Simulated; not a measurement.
Gap of a bare wurtzite AlN nanowire along [0001], 12 atoms a period at several levels, all on one geometry.

Levels: PBE (plane waves to 420 eV, PAW); r2SCAN (plane waves to 500 eV, PAW); the program with HSE06. Unmarked values and the geometry are of the first. Mesh 1×1×6. No spin polarisation, so a magnetic state wasn't tested. One-dimensional cell, images about 11 Å apart. An idealised model, cut from the bulk lattice. It keeps the symmetry and period of its start, so it need not be a minimum against all distortions. HSE06 ran on a 1×1×4 mesh and at PBE's edge points.

```json
[
 {"level": "PBE", "gap (eV)": "2.24"},
 {"level": "r2SCAN", "gap (eV)": "2.78"},
 {"level": "HSE06", "gap (eV)": "___"}
]
```

**Question.** What belongs in the gaps?

**Answer.** 
- HSE06, gap (eV): 3.43
